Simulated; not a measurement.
# How the band gap of cubic perovskite BaLiF3 moves with the method

No measured value is used here.

```
level (code)                 value (eV)  cell (Å³/atom)
------------------------  -------------  --------------
LDA                       6.67           11.75
LDA+SOC          6.51 (direct)           12.75
PBEsol                       ?           12.41
r²SCAN                       ?           12.62
r²SCAN+SOC       7.36 (direct)           12.62
HSE06                     8.73           12.77
r²SCANh                      ?           12.75
G0W0@HSE06        11.31 ± 0.02           12.75
G0W0@HSE06+SOC    11.26 ± 0.02           12.75
G0W0@PBEsol      10.51 ± 0.008           12.75
G0W0@PBEsol+SOC  10.46 ± 0.008           12.75
```

Question: Some entries are withheld; supply them.

Answer: 
- PBEsol, value (eV): 6.62
- r²SCAN, value (eV): 7.40
- r²SCANh, value (eV): 8.40

Computed values are for a static lattice. Levels without +SOC have no spin–orbit coupling; where heavier elements are present it shifts gaps, mostly down, and can invert bands.  A ± on a computed value is a rough bar: the spread of its extrapolation, a floor set from checks against published values, or a statistical error. LDA, PBEsol, r²SCAN, r²SCAN+SOC, HSE06: the relaxation could not lower the start's symmetry, so the cell can be a saddle point above a distorted one. G0W0@HSE06, G0W0@HSE06+SOC: GW on a hybrid start was not checked against another program. Values are at a fixed cell, not relaxed at this level and not confirmed as the measured one; LDA at the level's own relaxed cell; PBEsol at the level's own relaxed cell; r²SCAN at the level's own equilibrium cell; r²SCAN+SOC at the level's own relaxed cell; HSE06 at the level's own relaxed cell. Cutoffs and k meshes differ between the levels. The program's density-functional and Hartree–Fock values are scalar-relativistic unless marked +SOC, with PAW data made under PBE.
